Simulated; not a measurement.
**Pb with two functionals, isotropic strain +0.64 %**

The reference is Pb in the fcc (Cu type) structure (space group Fm-3m, No. 225; a = 5.0400 Å; relaxed with 0.1 eV smearing).

(Cell as relaxed with PBE.)

Levels (PAW): PBE (420 eV, no spin-orbit coupling); PBEsol (420 eV, no SOC).

Each level relaxes its own structure.

```csv
base,PBE,PBEsol
volume per atom,32.01 Å³,30.03 Å³
lattice parameter a,5.040 Å,4.934 Å
band gap,zero,zero
```

Modification: every lattice vector is stretched by 0.64 %; the atoms relax in the strained cell.

| quantity | PBE | PBEsol |
|---|---|---|
| pressure | -0.7 GPa | -0.9 GPa |
| energy relative to the base (free energy F) | +1.4 meV/atom | +1.6 meV/atom |
| band gap | zero | zero |

PBE's pressure lies 0.2 GPa above PBEsol's; the two agree on the band gap. Neither level is exact; PBEsol is the comparison here, not a measurement.

Stability against distortions was not tested.
